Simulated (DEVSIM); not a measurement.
System: In0.49Ga0.51P p-i-n diode, at 300 K.

```tsv
layer (left to right)	material	thickness (μm)	Nd (cm⁻³)	Na (cm⁻³)	τn (s)	τp (s)
1	In0.49Ga0.51P	0.470	-	1.7e18	6.2e-10	6.2e-10
2	In0.49Ga0.51P	12.0	7.3e11	-	6.2e-10	6.2e-10
3	In0.49Ga0.51P	0.370	4.3e17	-	6.2e-10	6.2e-10
```

Left contact: ohmic. Right contact: ohmic. Voltage is applied to the left contact. Recombination: SRH at mid-gap, radiative. Mobility is μmin + (μ − μmin)/(1 + (N/Nref)^α).

Constants are typed, rounded textbook-type inputs, not results; the design itself was drawn at random and stands for no fabricated device. Values at 300 K.

| parameter | In0.49Ga0.51P |
|---|---|
| gap (eV) | 1.89 |
| affinity (eV) | 4 |
| permittivity | 11.8 |
| Nc (cm⁻³) | 9e17 |
| Nv (cm⁻³) | 1.3e19 |
| μn (cm²/Vs) | 1500 |
| μp (cm²/Vs) | 80 |
| μn,min | 400 |
| μp,min | 15 |
| Nref,n | 2e16 |
| Nref,p | 1.5e17 |
| αn | 0.7 |
| αp | 0.8 |
| B (cm³/s) | 1e-10 |

Model (solved in DEVSIM): 1D drift-diffusion, Boltzmann statistics, complete ionisation; no tunnelling, impact ionisation, image-force lowering or self-heating.

Task: Give the dark reverse current.

Result: 
| V (V) | J (A/cm²) |
|---|---|
| -0.10 | -4.7e-12 |
| -0.25 | -8.7e-12 |
| -0.50 | -1.3e-11 |
| -0.75 | -1.7e-11 |
| -1.00 | -2.0e-11 |
| -1.50 | -2.4e-11 |
| -2.00 | -2.8e-11 |
| -2.50 | -3.1e-11 |
| -3.25 | -3.4e-11 |
| -4.00 | -3.7e-11 |
| -5.00 | -4.0e-11 |
